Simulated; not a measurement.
**Step by step: formation energy of Au_Fe in Fe (bcc, Im-3m)**

This concerns the formation energy of Au_Fe in Fe (bcc, Im-3m). Reaction: 53 Fe (bcc) + Au (fcc) → cell A.

A: a supercell of 54 sites of Fe (bcc, Im-3m) with Au on a Fe site (14 Fe at 2.55–2.84 Å); spin state with PBE: parallel moments, net moment 116.3 μB a cell.

Setting: static, neutral cells (PAW) whose structures rest at the PBE level. The program runs with its default PAW set. Other levels take these structures. The lattices are those relaxed with PBE, so at other levels the solids can be strained, which adds to the spread. Larger cells are relaxed from a start prepared with the learned potential CHGNet, on a coarser mesh till forces fall under 0.03 eV/Å, which some starts already meet. A dispersion term (D3(BJ), or D4 for r2SCAN) was computed beside these levels and is taken off wherever the name lacks it. Space groups of crystals are read within 0.01 Å. Spin-orbit coupling is left out. Spin states are those reached from the starting moments, not proven ground states. Mesh and cell size may move defect energies by 0.1 eV or more. Cell A has symmetry Pm-3m within 0.02 Å and got no random move, so less symmetric positions, which may lie lower, weren't tried.

Total energies of the cells in eV, at zero smearing width. They compare only within one column; the weights balance every element.

```csv
cell,atoms,weight,PBE,PBE+D3(BJ)
A: Fe:Au_Fe,54,+1,-250613.95659,-250633.76468
Fe (bcc),54,−53/54,-241946.24933,-241965.56844
Au (fcc),1,−1,-13149.32848,-13149.95850
```

PBE: (-250613.95659) − 53/54 × (-241946.24933) − (-13149.32848) = 1.135 eV.

PBE+D3(BJ): (-250633.76468) − 53/54 × (-241965.56844) − (-13149.95850) = 0.918 eV.

What follows from the PBE value: With the reservoirs of the reaction as written, and without entropy terms or charged states, the share of sites that hold the defect in equilibrium is exp(−1.14 eV/k_BT) = 1.8×10^-6 at 1000 K.
